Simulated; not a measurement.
**Mg3Sb2: x(Te) = 0.5, 10 atoms, P-3m1**

The reference is Mg3Sb2 (space group P-3m1, No. 164; a = 4.5508 Å, c = 7.1806 Å).

The other end (x = 1) is Mg₃Te₂ (space group P-3m1, No. 164; a hypothetical phase, not in the database extracts checked): 27.25 Å³/atom, gap zero; this end may not be an ambient phase.

One thing is altered: Te replaces 50.0 % of the Sb, ordered in a cell of 10 atoms (starting symmetry P-3m1) and fully relaxed.

Computed with PBEsol (plane waves to 420 eV, PAW, scalar-relativistic without spin-orbit coupling). Settings: 12×12×4 k-points, 0.05 eV Fermi–Dirac smearing, for the changed cell.

| quantity | base | changed | shift |
|---|---|---|---|
| density | 4.08 g/cm³ | 4.00 g/cm³ | -0.08 g/cm³ |
| band gap | 0.15 eV | zero | – |
| mixing energy (to 0.01 eV only: unlike meshes or grids) (against an end that may be hypothetical) | – | +0.01 eV/atom | – |

Final structure:

```
CELL_PARAMETERS angstrom
      4.70574     0.00000     0.00000
     -2.35287     4.07529     0.00000
      0.00000     0.00000    13.95916
ATOMIC_POSITIONS crystal
  Te 0.33333 0.66667 0.11190
  Sb 0.33333 0.66667 0.61119
  Sb 0.66667 0.33333 0.38881
  Te 0.66667 0.33333 0.88810
  Mg 0.00000 0.00000 0.00000
  Mg 0.00000 0.00000 0.50000
  Mg 0.33333 0.66667 0.33147
  Mg 0.33333 0.66667 0.81525
  Mg 0.66667 0.33333 0.18475
  Mg 0.66667 0.33333 0.66853
```

Each cell is one ordered arrangement of few atoms, which overstates ordering effects compared with a random alloy. Spin-orbit coupling, missing from the scalar runs, can matter with Sb. Stability against distortions was not tested. The final runs are not spin-polarised. Mg3Te2 changed shape or symmetry markedly on relaxing and may have left the parent's structure type. The zero or small gap of Mg3Sb2 can change with the level of theory.

The program is an electronic-structure code.
